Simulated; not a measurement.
Report: zincblende GaAs (F-43m), uniaxial stress along [111]

Cell and atoms are relaxed with PBEsol to each stress (compression positive); bands and masses by PBE with spin-orbit coupling, rigid bands (plane waves, PAW). Strains are changes of length against the unloaded cell.

Space group F-43m (No. 216); a = b = c = 5.659 Å, α = β = γ = 90.00°

```
atom  site  symmetry       x       y       z
----  ----  --------  ------  ------  ------
Ga      4a      -43m  0.0000  0.0000  0.0000
As      4d      -43m  0.7500  0.7500  0.7500
```
(The calculation used a cell of 2 atoms; values per cell refer to that cell.)

```tsv
stress (GPa)	strain [111] (%)	strain [1−10] (%)	gap (eV)	mean mₑ*
-8.40	7.42	-1.04	closed	-
-6.00	5.02	-0.77	closed	-
-1.20	0.93	-0.17	0.316	-
0	0	0	0.389	0.035
1.20	-0.91	0.18	0.395	0.038
3.60	-2.71	0.55	0.380	0.048
```

[111] is the direction of the load; [11−2] strains as [1−10]. Masses are conductivity masses at 300 K in electron masses, harmonic means over x, y and z. Closed means a gap under a few hundredths of an eV.

### Question
From the two loads next to zero, find the Young modulus and the ratio of transverse to axial strain.

### Answer
Between -1.20 and 1.20 GPa the strain along [111] changes by -1.84 % and that along [1−10] by 0.35 %. The modulus is 2.40/0.0184 = 130 GPa and the ratio of the strains 0.19 (PBEsol, atoms relaxed).

### Question
Is the response still linear at the largest tension?

### Answer
The modulus predicts 6.44 % at -8.40 GPa; the table has 7.42 %, so the crystal is softer there.

### Question
How fast does the gap move on either side of zero load?

### Answer
Under tension, (0.316 − 0.389) eV over -1.20 GPa = 61 meV/GPa, or about -7.8 eV per unit strain; under compression it hardly moves: 0.395 eV at 1.20 GPa and 0.380 eV at 3.60 GPa, against 0.389 eV without load. Gaps are resolved to about 0.01 eV, so these small changes give no reliable slope, while the fall under tension is clear. The gap is closed at -6.00 and -8.40 GPa at this level; PBE puts the gap of GaAs far too low, so a real crystal would keep its gap to larger tension.

Masses are those of dilute carriers in rigid bands with one relaxation time, without polarons. Third decimals of gaps are kept for the arithmetic. Every relaxation keeps the zincblende phase (space group R3m under this load), so a transition, a distortion that breaks the symmetry or fracture can't show. The smearing differs between some rows.
